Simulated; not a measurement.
```
CELL_PARAMETERS angstrom
      7.73562     0.00010    -0.04825
      0.00010     7.73567     0.03802
      0.12538     1.76681    31.10960
ATOMIC_POSITIONS crystal
  Si 0.90469 0.94234 0.07357
  Si 0.41139 0.94345 0.07550
  Si 0.90471 0.45202 0.07560
  Si 0.40034 0.45893 0.07597
  Ga 0.16582 0.86531 0.03231
  Si 0.65284 0.95507 0.03006
  Si 0.14962 0.53125 0.03519
  Ga 0.65133 0.44574 0.03023
  Si 0.65640 0.17799 0.16071
  Si 0.15619 0.17607 0.16282
  Si 0.65920 0.67785 0.16615
  Si 0.15680 0.67700 0.16318
  Si 0.91070 0.18472 0.11713
  Si 0.40082 0.19075 0.11726
  Si 0.90150 0.68787 0.12041
  Si 0.41381 0.68923 0.12184
  Si 0.90868 0.90838 0.25077
  Si 0.40652 0.90737 0.25095
  Si 0.90819 0.40330 0.25156
  Si 0.40904 0.40309 0.25114
  Si 0.15714 0.91646 0.20681
  Si 0.65703 0.92215 0.20734
  Si 0.15757 0.41522 0.20714
  Si 0.65914 0.41165 0.20722
  Si 0.65990 0.12962 0.33923
  Si 0.15919 0.13294 0.33999
  Si 0.65831 0.63925 0.33846
  Si 0.15832 0.63273 0.33839
  Si 0.91036 0.14278 0.29568
  Si 0.40773 0.14323 0.29570
  Si 0.90759 0.64704 0.29439
  Si 0.40846 0.64543 0.29439
  Si 0.91479 0.85706 0.42844
  Si 0.40392 0.86226 0.42904
  Si 0.90282 0.36317 0.42604
  Si 0.41602 0.36446 0.42445
  Si 0.15973 0.86958 0.38300
  Si 0.65836 0.87164 0.38532
  Si 0.15777 0.37384 0.38329
  Si 0.66041 0.37573 0.38012
  Ga 0.65711 0.06626 0.51563
  Si 0.15322 0.16380 0.51059
  Si 0.65750 0.58435 0.51622
  Ga 0.16951 0.49513 0.51390
  Si 0.90849 0.10315 0.47008
  Si 0.40427 0.11101 0.47030
  Si 0.90775 0.59532 0.47267
  Si 0.41552 0.59452 0.47093
  Ti 0.52175 0.50207 0.94782
  Ti 0.91473 0.30872 0.94715
  Ti 0.31539 0.10298 0.94815
  Ti 0.71131 0.91484 0.94705
  Ti 0.12443 0.70330 0.95286
  Ti 0.81664 0.63897 0.81881
  Ti 0.21592 0.43940 0.81923
  Ti 0.61511 0.23934 0.81814
  Ti 0.01620 0.03727 0.81919
  Ti 0.41471 0.83841 0.81875
  Si 0.51532 0.54426 0.79905
  Si 0.91603 0.34348 0.79952
  Si 0.31501 0.14336 0.79962
  Si 0.71600 0.94339 0.79929
  Si 0.11547 0.74336 0.79888
  Si 0.81290 0.61259 0.96959
  Si 0.21983 0.39240 0.97215
  Si 0.61355 0.19679 0.98075
  Si 0.00897 0.00440 0.96823
  Si 0.44150 0.78943 0.97924
  Si 0.61605 0.72324 0.88431
  Si 0.01684 0.52225 0.88530
  Si 0.41689 0.32118 0.88449
  Si 0.81539 0.12518 0.88400
  Si 0.21706 0.92134 0.88548
  Si 0.71610 0.42363 0.88410
  Si 0.11687 0.22142 0.88467
  Si 0.51544 0.02316 0.88405
  Si 0.91642 0.82182 0.88514
  Si 0.31681 0.62243 0.88536
  Ti 0.61429 0.76171 0.72778
  Ti 0.01529 0.56030 0.72682
  Ti 0.41398 0.36121 0.72715
  Ti 0.81576 0.16171 0.72715
  Ti 0.21513 0.96230 0.72675
  Ti 0.70920 0.50041 0.59875
  Ti 0.12111 0.29288 0.59347
  Ti 0.51815 0.08885 0.59808
  Ti 0.91110 0.89492 0.59879
  Ti 0.31211 0.69072 0.59779
  Si 0.60951 0.79936 0.56566
  Si 0.00517 0.60203 0.57671
  Si 0.43440 0.39421 0.56914
  Si 0.81059 0.20948 0.57662
  Si 0.21498 0.99163 0.57375
  Si 0.71551 0.45644 0.74671
  Si 0.11504 0.25621 0.74705
  Si 0.51484 0.05720 0.74695
  Si 0.91546 0.85669 0.74645
  Si 0.31461 0.65653 0.74635
  Si 0.51366 0.57838 0.66190
  Si 0.91459 0.37747 0.66092
  Si 0.31460 0.17815 0.66073
  Si 0.71396 0.97868 0.66181
  Si 0.11489 0.77684 0.66131
  Si 0.81365 0.68019 0.66196
  Si 0.21504 0.47734 0.66051
  Si 0.61402 0.27837 0.66163
  Si 0.01469 0.07769 0.66075
  Si 0.41489 0.87679 0.66147
```

The first 48 atoms are the substrate (Si), the rest the film (TiSi2-C49).

All values below come from PBE (plane waves to 420 eV, PAW). Scalar-relativistic, without spin–orbit coupling; the runs are not spin-polarised; PBE gaps are too small against experiment. Its k-point mesh 4×4×1, Fermi–Dirac width 0.05 eV.

Task: Describe the bonding at the interfaces and give the barriers.

Result: A periodic stack without vacuum, C49 TiSi2 (0 1 0) on silicon (0 0 1), Ga on 2 of 4 substrate sites at each interface (film strained to the substrate, started from cuts of the bulks and a machine-learned relaxation): substrate slab Si44Ga4, film Ti20Si40, surface cells [[2, 0], [2, 2]] and [[-1, 2], [-2, -1]], film strained by -3.3 and -2.5 %, outermost planes Si/Si and Si/Si as cut, which need not be the usual terminations and can put a slab off its formula.
interface area: 59.8 Å²
period: 31.10 Å
gaps between the outermost planes at the two interfaces: 1.54 and 1.53 Å
Ga–Si contacts across the interfaces within 1.22 times the sum of covalent radii: 8, mean 2.60 Å
Ga–Ti contacts across the interfaces within 1.22 times the sum of covalent radii: 6, mean 2.98 Å
Si–Si contacts across the interfaces within 1.22 times the sum of covalent radii: 5, mean 2.42 Å
Si–Ti contacts across the interfaces within 1.22 times the sum of covalent radii: 4, mean 2.74 Å
hole barrier (PBE): 0.09 eV
electron barrier (PBE): 0.52 eV
